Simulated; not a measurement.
## Carrier properties of ZnTe (I-4m2)

Consider the following.

```yaml
crystal:
  lattice:
    - [0.00000, 3.08078, 2.97919]
    - [3.08078, 0.00000, 2.97919]
    - [3.08078, 3.08078, 0.00000]
  atoms:
    - { symbol: Zn, position: [0.50000, 0.50000, 0.50000] }
    - { symbol: Te, position: [0.25000, 0.25000, 0.25000] }
```

Method: PBEsol with spin-orbit coupling, rigid bands (plane waves, PAW). Condition of this run: biaxial stress xx = yy = -1 GPa (compression positive) (the target of the relaxation). How the cell was made: cell and atoms relaxed with PBEsol, then loaded as said.

The band gap is 0.85 eV and the electron conductivity mass (300 K, dilute) is 0.083 (x), 0.083 (y), 0.082 (z) mₑ. The hole conductivity mass (300 K, dilute) is 0.48 (x), 0.48 (y), 0.29 (z) mₑ, the effective density of states N_c (300 K) comes out as 5.4e17 cm⁻³ and the effective density of states N_v (300 K) is 5.2e18 cm⁻³. The density-of-states mass, electrons is 0.077 mₑ and the density-of-states mass, holes is 0.35 mₑ. The Seebeck coefficient, n-type 1e19 cm⁻³, 300 K is -56 μV/K. The Seebeck coefficient, p-type 1e19 cm⁻³, 300 K is 220 μV/K and the best p-type power factor at 300 K for τ = 10 fs (best axis; densities from 1e16 to 1e21 cm⁻³ tried, whether or not they can be reached) comes out as 5.2 μW/(cm·K²) at 1e20 cm⁻³.

Rigid bands; masses and Seebeck coefficients take one relaxation time τ for all states and one kind of carrier; polarons and phonon drag are left out.
